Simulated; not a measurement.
For SnSe (model structure, started from the zincblende type, F-43m, No. 216, 2 atoms in the cell), PBE (PAW) gives:

| Quantity | Result |
|---|---|
| equilibrium lattice constant a | 6.778 Å |
| bulk modulus | 30.5 GPa |
| cohesive energy | 3.10 eV/atom |
| band gap | 0.05 eV |

**Question.** What does r²SCAN (plane waves, PAW) give for the same quantities?

**Answer.** 
- lattice constant a: 6.725 Å (drops by 0.8 %)
- bulk modulus: 33.1 GPa (grows by 8.5 %)
- cohesive energy: 3.01 eV/atom (drops by 0.09 eV/atom)
- band gap: 0.04 eV (stays essentially unchanged)

Changes are worked out from the printed values.

Unless a cell is named, each level is at its own relaxed cell (PBE 38.92, r²SCAN 38.02 Å³/atom).

Levels without +SOC leave out spin–orbit coupling, which shifts energies and cells of such heavy elements.

Levels without +SOC have no spin–orbit coupling; where heavier elements are present it shifts gaps, mostly down, and can invert bands. Density-functional gaps are differences of (generalised) Kohn–Sham levels.

Caveats: the bulk modulus is −V dP/dV from two relaxed cells at ±2 % in volume (PBE, r²SCAN). The program's density-functional and Hartree–Fock values are scalar-relativistic unless marked +SOC, with PAW data made under PBE.

A model structure was made by putting elements into a prototype or built by hand; it is no filed structure, need not be a known phase, and can be a saddle point held by its symmetry.
